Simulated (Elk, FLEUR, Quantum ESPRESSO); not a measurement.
## One structure in several programs: TbPb₃ (Pm-3m, 4 atoms in the cell)

Self-consistent single point.

```
CELL_PARAMETERS angstrom
      4.84365     0.00000     0.00000
      0.00000     4.84365     0.00000
      0.00000     0.00000     4.84365
ATOMIC_POSITIONS crystal
  Tb 0.00000 0.00000 0.00000
  Pb 0.50000 0.50000 0.00000
  Pb 0.00000 0.50000 0.50000
  Pb 0.50000 0.00000 0.50000
```
Moments meant for the start (each program seeds them in its own way; μB, in the order of the atoms Tb Pb Pb Pb): 6.0 0.0 0.0 0.0.

All programs got the same cell, k-point mesh and kind of occupations, and all ran spin-polarised; FLEUR started from 5.0 μB on Tb (in FLEUR's words: jspins = 2; fermiSmearingEnergy = 0.00367493 Htr; mesh (inpgen div1-3) = 5 5 5); potentials, basis and cutoffs are each program's usual ones.

```json
[
 {"code": "FLEUR", "model": "PBEsol, all-electron FLAPW (FLEUR), scalar-relativistic valence", "size of the net moment (μB/atom)": "1.45", "cutoff": "Kmax 3.8 1/bohr"},
 {"code": "Quantum ESPRESSO", "model": "PBEsol, SSSP 1.1.2 precision (PBE) pseudopotentials", "size of the net moment (μB/atom)": "1.47", "cutoff": "65 Ry"},
 {"code": "Elk", "model": "PBEsol, all-electron FP-LAPW, Elk's shipped species files, default APW+lo basis", "size of the net moment (μB/atom)": "1.46", "cutoff": "rgkmax 7"}
]
```

The spread over the programs that give each value: size of the net moment within 0.02 μB/atom.

The starting cell comes from a database of computed structures (which also holds hypothetical and non-ambient phases and stackings), without a prior relaxation at this level. Its lattice was rescaled by a random factor within 2.5 % of one. On FLEUR's run: Spin-orbit coupling is off. With one magnetic atom in the cell only a parallel order is possible. With U or open f shells several self-consistent states can exist. The f electrons are in the valence without U or exact exchange, which can misplace them near the Fermi level. Spin-orbit terms, which matter for f shells, are left out. Values depend on the basis (sphere radii, cutoffs, local orbitals), which need not be converged.

**Question.** Why do the programs differ, and what cannot be compared?

**Answer.** Differences of this kind can come from the potentials, where these differ, and from what each basis and cutoff leave unconverged. The zero of total energies and Fermi levels follows the potentials and each program's conventions, so they are not compared here. FLEUR and Elk treat all electrons, but the usual bases taken here (sphere radii, linearisation, local orbitals, empty states) were not tested for convergence, so the values are no reference for the others. Site moments depend on each program's spheres or projections; the total moment of the cell does not.

Left out of this page: unnamed code (with a known weakness of the program).
